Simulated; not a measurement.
## TiSi with two functionals, pressure 0.3 GPa

Start from TiSi (space group Pnma, No. 62; a = 6.535 Å, b = 3.647 Å, c = 5.009 Å; a cell from a computed database, its experimental status unchecked).

(Cell as relaxed with PBE.)

Levels (PAW, earlier PAW set): PBE (420 eV, no spin-orbit coupling); r2SCAN (500 eV, without spin-orbit coupling).

Each level relaxes its own structure.

| base | PBE | r2SCAN |
|---|---|---|
| volume per atom | 14.92 Å³ | 14.75 Å³ |
| band gap | zero | zero |

One thing is altered: cell and atoms relaxed at a pressure of 0.3 GPa.

```json
[
 {"quantity": "shortest interatomic distance", "PBE": "2.406 Å", "r2SCAN": "___"},
 {"quantity": "band gap", "PBE": "zero", "r2SCAN": "___"}
]
```

Problem. Predict the r2SCAN column.

Solution. 
- shortest interatomic distance, r2SCAN: 2.389 Å
- band gap, r2SCAN: zero

PBE's shortest interatomic distance lies 0.017 Å above r2SCAN's (0.7 %); the two agree on the band gap. Neither level is exact; r2SCAN is the comparison here, not a measurement.

Load acts through the strain it causes; cell and atoms are relaxed under it. No phonon test of stability was made. The final runs are not spin-polarised.
